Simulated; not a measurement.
Consider the surface energy of the Ru(0001) slab, the mean of its two faces. Reaction: 16 Ru (hcp) → cell A.

Cell A: a slab of Ru (hcp, P6₃/mmc) cut along (0001), 16 atoms, hexagonal cell of 2.72 Å (6.4 Å²), symmetry P-3m1, 32.1 Å thick under 16 Å of vacuum, in-plane vectors held at the crystal's; planes from bottom to top: Ru × 16; all atoms within 0.5 Å of the crystal's sites, so no reconstruction; spin state with PBE: run without spin, k-point mesh 20×20×1.
```
CELL_PARAMETERS angstrom
      2.72194     0.00000     0.00000
      1.36097     2.35727     0.00000
      0.00000     0.00000    48.33112
ATOMIC_POSITIONS crystal
  Ru 0.66667 0.66667 0.16833
  Ru 0.00000 0.00000 0.21101
  Ru 0.66667 0.66667 0.25553
  Ru 0.00000 0.00000 0.30017
  Ru 0.66667 0.66667 0.34456
  Ru 0.00000 0.00000 0.38889
  Ru 0.66667 0.66667 0.43338
  Ru 0.00000 0.00000 0.47780
  Ru 0.66667 0.66667 0.52220
  Ru 0.00000 0.00000 0.56662
  Ru 0.66667 0.66667 0.61111
  Ru 0.00000 0.00000 0.65544
  Ru 0.66667 0.66667 0.69983
  Ru 0.00000 0.00000 0.74447
  Ru 0.66667 0.66667 0.78899
  Ru 0.00000 0.00000 0.83167
```

Reference: Ru (hcp, P6₃/mmc), 2 atoms in the cell, a perfect crystal on lattice vectors that match the other cells'; spin state with PBE: run without spin, k-point mesh 20×20×11 on the run's own vectors.

All numbers come from an electronic-structure code, plane waves with PAW, the program's default PAW set, cutoff 420 eV, 500 eV for r2SCAN. The structures are at rest with PBE, within the held lattices; other levels are single points on them. Neutral cells; Fermi-Dirac smearing of at most 0.10 eV in the solids, energies taken to zero width. The lattices are those relaxed with PBE, so at other levels the solids can be strained, which adds to the spread. A dispersion term (D3(BJ), or D4 for r2SCAN) was computed beside these levels and is taken off wherever the name lacks it. Nuclei at rest; no vibrational terms. No structure search was made; lower ones may exist. No correction for cell size.

Problem. Give the value at the level r2SCAN.

Solution. 2.85 J/m², for 16 Ru (hcp) → cell A.

Problem. List the value at PBE+D3(BJ) and r2SCAN+D4, and say how far these two and r2SCAN part.

Solution. 
```csv
Method,value (J/m²),less r2SCAN
PBE+D3(BJ),3.46,0.61
r2SCAN+D4,3.09,0.24
```

These three levels span 0.61 J/m², from r2SCAN (2.85) to PBE+D3(BJ) (3.46).
